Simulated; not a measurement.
Consider CuI in the zinc blende structure (space group F-43m, No. 216; a = 6.0209 Å).

Now apply this change: a fraction x = 0.5 of the I sites is given to Cl, ordered in a cell of 4 atoms (starting symmetry R3m) and fully relaxed.

The other end (x = 1) is CuCl in the zinc blende structure (space group F-43m, No. 216): 19.22 Å³/atom, gap 0.96 eV (both with r2SCAN, which gives too small a gap here).

Levels (PAW, earlier PAW set): r2SCAN (500 eV, without spin-orbit coupling); HSE06 (420 eV, no spin-orbit coupling); HSE06+SOC (420 eV, with spin-orbit coupling).

One geometry, relaxed with r2SCAN, under each level:

The valence-band top lists the three highest levels at Γ (Kramers pairs under SOC), from the VBM.

```json
[
 {"level": "r2SCAN", "band gap": "0.89 eV", "valence-band top at Γ": "0.00, 0.00, -0.28 eV"},
 {"level": "HSE06", "band gap": "1.98 eV", "valence-band top at Γ": "–"},
 {"level": "HSE06+SOC", "band gap": "1.77 eV", "valence-band top at Γ": "0.00, -0.33, -0.71 eV"}
]
```

Single points use the geometry relaxed with r2SCAN. The spin-orbit shifts are approximate. These are small ordered cells, not random alloys; other orderings at the same x differ. Spin-orbit coupling, missing from the scalar runs, can matter with I. Whether these cells are dynamically stable was not tested. No Hubbard U is applied. The runs without spin-orbit coupling are not spin-polarised.
